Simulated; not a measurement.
# Response to strain in ZnCu2SnS4

Take ZnCu$_{2}$SnS$_{4}$ (space group I-4, No. 82; a = 5.468 Å, c = 10.935 Å) as the base. Axes: x, y, z lie along a, b, c of the conventional cell.

Strains are applied to the cell and any free atomic positions relax; under biaxial strain the out-of-plane vector relaxes too.

Calculations: Kohn–Sham DFT with the PBE functional, run with PAW and 420 eV plane waves, no spin-orbit coupling, earlier PAW set.

Notes on the quantities. energy relative to the base: free energy F; pressure: mean of the normal stresses, compression positive.

```json
[
 {"case": "base", "energy relative to the base": "0 meV/atom", "volume per atom": "20.44 Å³", "pressure": "0.0 GPa"},
 {"case": "biaxial strain +0.88 %, plane normal [001], relaxed out of plane", "energy relative to the base": "+0.8 meV/atom", "volume per atom": "20.58 Å³", "pressure": "-0.5 GPa"},
 {"case": "biaxial strain +1.23 %, plane normal [001], relaxed out of plane", "energy relative to the base": "+1.5 meV/atom", "volume per atom": "20.63 Å³", "pressure": "-0.6 GPa"},
 {"case": "uniaxial strain ε_zz = +1.45 %", "energy relative to the base": "+1.2 meV/atom", "volume per atom": "20.73 Å³", "pressure": "-1.0 GPa"},
 {"case": "uniaxial strain ε_zz = +5.63 %", "energy relative to the base": "+18 meV/atom", "volume per atom": "21.59 Å³", "pressure": "-3.3 GPa"}
]
```

The mesh was chosen for an insulator and is coarse for the gapless case. No phonon test of stability was made. The final runs are not spin-polarised.
